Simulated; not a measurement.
**SnSe, response to strain**

Base system: SnSe in the GeS type structure (space group Pnma, No. 62; layered, stacked along the Cartesian x axis).

```
CELL_PARAMETERS angstrom
     11.53579     0.00000     0.00000
      0.00000     4.12093     0.00000
      0.00000     0.00000     4.57816
ATOMIC_POSITIONS crystal
  Sn 0.11799 0.25000 0.11649
  Sn 0.38201 0.75000 0.61649
  Sn 0.88201 0.75000 0.88351
  Sn 0.61799 0.25000 0.38351
  Se 0.85352 0.25000 0.48533
  Se 0.64648 0.75000 0.98533
  Se 0.14648 0.75000 0.51467
  Se 0.35352 0.25000 0.01467
```

Cartesian axes are those of the cell as printed.

Strains are applied to the cell and any free atomic positions relax.

Levels (PAW): r2SCAN+rVV10 (500 eV, no spin-orbit coupling); HSE06 (420 eV, no spin-orbit coupling).

Band gaps by level, all at the geometries relaxed with r2SCAN+rVV10:

```csv
case,r2SCAN+rVV10,HSE06
base,0.89 eV,1.05 eV
uniaxial strain ε_xx = +5.99 %,0.77 eV,1.02 eV
"strain tensor (xx, yy, zz, yz, xz, xy) = (+2.96, +1.38, −1.66, −1.01, +0.49, −0.24) %",0.89 eV,1.13 eV
```

Single points use the geometry relaxed with r2SCAN+rVV10. HSE06 gaps are upper bounds (no full band path). No phonon test of stability was made.
